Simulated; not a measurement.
## Short convergence ladders for the (001) slab of SrO (cut from a parent of space group no. 225; 8 atoms in the cell)

```xyz
8
Lattice="3.6304 0.0000 0.0000 -3.6304 3.6304 0.0000 0.0000 0.0000 21.7013" Properties=species:S:1:pos:R:3 pbc="T T T"
O     -1.8152     1.8152     9.5671
O      0.0000     0.0000     7.0000
O     -1.8152     1.8152    14.7013
O      0.0000     0.0000    12.1343
Sr     0.0000     0.0000     9.5671
Sr    -1.8152     1.8152     7.0000
Sr     0.0000     0.0000    14.7013
Sr    -1.8152     1.8152    12.1343
```

Base method: PBEsol, default PAW files made with PBE (plane waves).

Base settings: basis.ecutwfc = 420 eV; kpoints.mp_grid.grid = 9 9 1; hamiltonian.xc = pbesol; hamiltonian.pseudopotentials = {kind: paw} (the program's default PAW files); scf.occupations.method = fermi_dirac; scf.occupations.width = 0.05 eV.

The count of work is k-points × plane waves × bands × iterations; it is no time. 

**The k-point mesh**

Only quantities that move along the ladder and can be compared are tabulated.

| kpoints.mp_grid.grid | free energy less the last step's (meV/atom) | largest difference of a force vector from the last step's (eV/Å) | gap on the mesh (eV) | count of work / last |
|---|---|---|---|---|
| 3 3 1 | 5.98 | 0.010 | 2.649 | 0.033 |
| 4 4 1 | 0.78 | 0.002 | 2.661 | 0.075 |
| 5 5 1 | 0.12 | 0.000 | 2.664 | 0.075 |
| 6 6 1 | 0.06 | 0.000 | 2.664 | 0.11 |
| 7 7 1 | -0.01 | 0.000 | 2.664 | 0.11 |
| 8 8 1 | -0.01 | 0.000 | 2.664 | 0.16 |
| 9 9 1 | 0.00 | 0.000 | 2.664 | 0.16 |
| 11 11 1 | 0.01 | 0.000 | 2.664 | 0.23 |
| 13 13 1 | 0.01 | 0.000 | 2.664 | 0.31 |
| 15 15 1 | 0.00 | 0.000 | 2.664 | 0.40 |
| 17 17 1 | 0.00 | 0.000 | 2.664 | 0.49 |
| 20 20 1 | 0.00 | 0.000 | 2.664 | 0.73 |
| 24 24 1 | 0.00 | 0.000 | 2.664 | 1.0 |

Coarsest kpoints.mp_grid.grid that holds the forces within 0.005 eV/Å of the last step, with all finer ones: 4 4 1, at 0.075 of the last step's count of work; the step before is off by 0.010 eV/Å.

Coarsest kpoints.mp_grid.grid that holds the free energy within 2 meV/atom of the last step, with all finer ones: 4 4 1, at 0.075 of the last step's count of work; the step before is off by 6.0 meV/atom.

**The depth of the slab**

On a (001) slab of SrO (cut from a parent of space group no. 225; 4 atoms in the cell), and deeper slabs.

The mesh stays at the base's, so the ladder's end is converged at best in this setting alone.

Only quantities that move along the ladder and can be compared are tabulated.

```csv
atoms,gap on the mesh (eV),count of work / last
4,2.456,0.043
8,2.664,0.13
12,2.726,0.32
16,2.745,0.50
20,2.752,0.73
24,2.754,1.0
```

Smallest size that holds the gap on the mesh within 0.05 eV of the last step, with all finer ones: 12, at 0.32 of the last step's count of work; the step before is off by 0.089 eV.

On the base run: the starting cell has typed, rounded lattice constants, without a prior relaxation at this level. The slab is cut from that crystal, and its faces are unrelaxed. Its lattice was rescaled by up to half a per cent. Spin polarisation is off, though cut faces can carry moments; a gap of a slab can lie between surface states.

Keys are those of the program.
